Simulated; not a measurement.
A structure of wurtzite SiC, (10-10) cell, strained to SiC -3.0% (SiC held in this type, which need not be the stable form; held in plane at the lattice of SiC strained by -3 %) off equilibrium:

```xyz
8
Lattice="2.9992 0.0000 0.0000 0.0000 4.9220 0.0000 0.0000 0.0000 5.4678" Properties=species:S:1:pos:R:3 pbc="T T T"
Si     0.0000     0.0000     0.0000
C      0.0000     1.8507     0.0000
Si     1.4996     2.4610     0.9113
C      1.4996     4.3117     0.9113
Si     1.4996     0.0000     2.7339
C      1.4996     1.8507     2.7339
Si     0.0000     2.4610     3.6452
C      0.0000     4.3117     3.6452
```

These are PBE (plane waves to 420 eV, PAW) values and carry that method's errors. No spin–orbit coupling. Its k-point mesh 10×6×6, Fermi–Dirac width 0.01 eV.

Task: What forces act on the atoms (eV/Å, in the order given), and what is the pressure?

Result: 
```csv
atom,Fx,Fy,Fz
Si1,0.000,-0.275,-0.375
C2,0.000,0.275,-0.470
Si3,0.000,-0.275,0.375
C4,0.000,0.275,0.470
Si5,0.000,-0.275,-0.375
C6,0.000,0.275,-0.470
Si7,0.000,-0.275,0.375
C8,0.000,0.275,0.470
```

Pressure: 9.73 GPa.
